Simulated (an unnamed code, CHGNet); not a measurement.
For ZnGa2Te4 (I-4, No. 82, 7 atoms in the cell; start mp-15777), the machine-learned potential CHGNet-r²SCAN (trained on r²SCAN data) gives:

| Item | Result |
|---|---|
| equilibrium lattice constant a | 6.041 Å |
| c axis length | 11.754 Å |

What does PBEsol in the unnamed code (plane waves, PAW) give for the same quantities?


- lattice constant a: 5.928 Å (drops by 1.9 %)
- lattice parameter c: 11.783 Å (grows by 0.2 %)

Changes are worked out from the printed values.

Unless a cell is named, each level is at its own relaxed cell (CHGNet-r²SCAN 30.64, PBEsol 29.58 Å³/atom).

Caveats: the relaxation could not lower the start's symmetry, so the cell can be a saddle point above a distorted one (CHGNet-r²SCAN, PBEsol). The unnamed code's density-functional and Hartree–Fock values are scalar-relativistic unless marked +SOC, with PAW data made under PBE.

A start named mp-… is a Materials Project structure, which need not be a measured phase.

The unnamed code is an electronic-structure program.
